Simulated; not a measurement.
**BP: energy against strain**

BP (zinc blende, F-43m, 11.762 Å³/atom at rest) under an equal strain ε in the (111) plane with the normal axis free, as in a coherent film. PBE in a plane-wave DFT program (PAW, default set), 420 eV, 12×12×12 Γ-centred mesh, Fermi-Dirac smearing 0.05 eV; ions are relaxed within the symmetry of each cell.

Here s stands for strain and y for E less E0.

```
strain (%)  E less E0 (meV/atom)
----------  --------------------
-1.25                       5.20
-0.83                       2.28
-0.42                       0.58
0.00                        0.00
0.42                        0.56
0.83                        2.18
1.25                        4.89
2.50                           ?
```

The 7 complete rows are fitted with a parabola, y against s. Least squares gives y = 0.002 - 0.0986·s + 3.2286·s². Residuals (row less fit): 0.030, -0.028, -0.033, -0.002, 0.030, 0.036, -0.033; standard error 0.039 (degrees of freedom: 4). Twice the quadratic coefficient over the volume, 2 × 3.2286 meV × 10⁴ × 0.1602 / 11.762 Å³, is twice the biaxial elastic modulus of this plane = 880 ± 7 GPa.

Q: What does the fit predict for y at s = 2.50, and how far is the calculated value from it?

A: y = 0.002 - 0.0986 × 2.50 + 3.2286 × 2.50² = 19.934 meV/atom. The calculation gives 19.02 meV/atom, 0.914 meV/atom below the prediction (4.8 % of the range of y in the table). The row lies outside the fitted rows, so this is an extrapolation. From the scatter of the fitted rows alone, a prediction at this place has a standard error of 0.149 meV/atom, so the miss is 6.1 times that.

One order more, fitted to all 13 runs of the series, follows each within 0.01, so the miss is the next term of a smooth law. Rows are the converged runs of the series near zero and its far end; series whose fitted rows scatter by over a few per cent of the range, as at a crossing or softening among them, aren't shown in this form. Most that stay on the fit to the last digits aren't either.
